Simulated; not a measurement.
N on the (100) surface of silicon (p(2x2) alternately buckled dimers; a constructed slab, bottom: dihydride, held), one in a cell of 60 Å², started at the site 'top Si #2'

Method: PBE (plane waves to 420 eV, PAW).

Set-up: 41 atoms, 10.6 Å thick at the start with caps and adatoms under the adsorbate (thin: gaps and levels are the slab's own); mesh 3x3x1; 0.01 eV smearing; dipole correction on; 20 atoms held, the rest relaxed; held to the start's symmetry, so lower structures may exist; spin-polarised, ending with about 0.1 μB a cell, a value that depends on the mesh; orders that need a larger cell were not tried, no spin-orbit, no U, no dispersion correction. The slab shows no gap over 0.04 eV on its mesh. At the end it is bonded to 2 Si. In PBE it is, or lies within 0.03 eV of, the lowest of the starts that converged.

```
Item                                                                                                                                                                            Result
----------------------------------------------------------------------------------------------------  --------------------------------------------------------------------------------
energy of the end state, in which the adsorbate broke or entered a bond of the host, against ½ N2(g)                                                                     -3.3 kcal/mol
work function of the top face                                                                                                                                                  4.50 eV
change of the step from the bottom to the top vacuum level, against the clean slab                                                                                             0.11 eV
energy released by relaxation                                                                                                                                                  2.97 eV
height of the binding atom over the mean of the host atoms within 0.3 Å of the top one                                                                                         0.267 Å
largest move of a host atom                                                                                                                                                     0.51 Å
caution                                                                                               the clean host was not checked against rearrangement in a larger or rattled cell
note                                                                                                                   in the relaxation the adsorbate left its starting site by 0.9 Å
cost                                                                                                                                                    around 30 core-minutes (rough)
```

A negative adsorption energy means that the adsorbate is more stable on the surface than in its reference.
